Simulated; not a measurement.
Consider W in the bcc (W type) structure (space group Im-3m, No. 229; a = 3.184 Å; relaxed with 0.1 eV smearing). Axes: x, y, z lie along the cube axes.

All numbers come from PBE (PAW; 420 eV plane waves; without spin-orbit coupling).

For the base:

* **Pressure**: 0.0 GPa
* **Shortest interatomic distance**: 2.757 Å

The change: the cell is stretched by 2.50 % along z with no lateral relaxation, atoms relaxed at fixed cell.

Q: Estimate the effect on the energy relative to the base, pressure and shortest interatomic distance.

A: The energy rises by 15 meV/atom; the pressure (mean of the normal stresses, compression positive) goes from zero to -7.0 GPa; the shortest interatomic distance goes up by 0.023 Å, from 2.757 Å to 2.780 Å.

The cells carry an imposed strain or load. Whether these cells are dynamically stable was not tested. All final runs are without spin polarisation.
